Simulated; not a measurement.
# AlN under load (space group I-4m2): band-edge transport data

Data:

```xyz
2
Lattice="0.0000 2.1551 2.2245 2.1551 0.0000 2.2245 2.1551 2.1551 0.0000" Properties=species:S:1:pos:R:3 pbc="T T T"
Al     0.0000     0.0000     0.0000
N      1.0775     1.0775     1.1123
```

Level of theory: r2SCAN with spin-orbit coupling, rigid bands (plane waves, PAW). Condition of this run: biaxial stress in (001) of 4.5 GPa (compression positive) (the target of the relaxation). Geometry: cell and atoms relaxed with PBEsol, then loaded as said.

The band gap is 3.85 eV and the electron conductivity mass (300 K, dilute) is 0.40 (x), 0.40 (y), 0.35 (z) mₑ. The hole conductivity mass (300 K, dilute) is 1.02 (x), 1.02 (y), 1.88 (z) mₑ, the effective density of states N_c (300 K) is 1.2e19 cm⁻³ and the effective density of states N_v (300 K) is 3.1e20 cm⁻³. The density-of-states mass, electrons is 0.61 mₑ and the density-of-states mass, holes is 5.3 mₑ. The Seebeck coefficient, n-type 1e19 cm⁻³, 300 K is -238 μV/K and the best n-type power factor at 300 K for τ = 10 fs (best axis; densities from 1e16 to 1e21 cm⁻³ tried, whether or not they can be reached) is 5.7 μW/(cm·K²) at 3e19 cm⁻³. The Seebeck coefficient, p-type 1e19 cm⁻³, 300 K is 494 μV/K.

Rigid bands; masses and Seebeck coefficients take one relaxation time τ for all states and one kind of carrier; polarons and phonon drag are left out. Geometry: cell and atoms relaxed with PBEsol.

AlN under load (space group I-4m2) is not the form stable at room temperature and pressure; it is a metastable, high-pressure, high- or low-temperature or hypothetical form.
